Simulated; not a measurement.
# A computed series for BaF2: thickness series

Consider BaF2 in the fluorite structure (space group Fm-3m, No. 225).

```
BaF2
1.0
    0.00000     3.06871     3.06871
    3.06871     0.00000     3.06871
    3.06871     3.06871     0.00000
Ba F
1 2
Cartesian
  0.00000   0.00000   0.00000
  1.53435   1.53435   1.53435
  4.60306   4.60306   4.60306
```

Cartesian axes are those of the cell as printed.

Free-standing slabs (3 atom(s) a layer) normal to [111] with 15 Å of vacuum; in-plane cell held at bulk.

Level of theory: PBEsol (plane waves to 420 eV, PAW, without spin-orbit coupling).

Notes on the quantities. excess energy per area of both faces: slab less bulk energy over the cell's area: twice a surface energy.

```csv
change,thickness between the outermost nuclei,excess energy per area of both faces,gap character,shortest interatomic distance,change of the spacing d23 from its bulk value of 0.886 Å
base,–,–,–,2.658 Å,–
1 layer,1.66 Å,–,[?],[?],–
2 layers,5.09 Å,0.60 J/m²,"indirect, K–Γ (58 % along) → Γ",2.582 Å,+3.9 %
3 layers,8.64 Å,0.61 J/m²,"indirect, K–Γ (50 % along) → Γ",2.622 Å,+1.3 %
4 layers,12.19 Å,0.61 J/m²,"indirect, K–Γ (37 % along) → Γ",2.615 Å,+1.6 %
5 layers,15.74 Å,0.61 J/m²,"indirect, K–Γ (37 % along) → Γ",2.617 Å,+1.4 %
6 layers,19.28 Å,0.61 J/m²,"indirect, K–Γ (50 % along) → Γ",2.618 Å,+1.4 %
```

Question: Complete the table.

Answer: 
- 1 layer, gap character: direct at Γ
- 1 layer, shortest interatomic distance: 2.639 Å

The excess energy carries the mismatch between the slab's and the bulk's meshes. Stability against distortions was not tested. k-point labels follow each cell's own Brillouin zone.

The program is an electronic-structure code.
